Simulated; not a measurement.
For SnAs (Fm-3m), the program with PBEsol, DFPT electron-phonon coupling, linearised Boltzmann equation gives a transport coupling λ_tr = 0.514 and a Drude plasma energy ħω_p = 8.75 eV.

Problem. Estimate the resistivity at 300 K from the high-temperature formula ρ = 2π λ_tr k_B T / (ħ ε₀ ω_p²), and say how the full Boltzmann solution compares.

Solution. The scattering rate is 1/τ = 2π λ_tr k_B T/ħ = 1.27e14 s⁻¹ and ω_p = 1.33e16 s⁻¹, so ρ ≈ 8.11 μΩ·cm. The Boltzmann solution gives 7.79 μΩ·cm, 0.96 times the estimate.

A metal at this level (no band gap). Only scattering by harmonic phonons is included (no impurities, grain boundaries, electron-electron scattering or thermal expansion). Spin-orbit coupling is left out. The self-energy correction of the phonons between q points moved λ by 4 %. The squared frequency of the phonon mode least converged on the k mesh is uncertain by 14 %. Halving the electron mesh (24x24x24) moves the resistivity by up to 10 % at 300 K, the coupling by up to 4 %. Smearing 0.20 eV; phonons on a 4x4x4 q mesh, which this run doesn't test.

Formula and space group known from diffraction (Crystallography Open Database), not checked to be the room-temperature form: SnAs (Fm-3m).
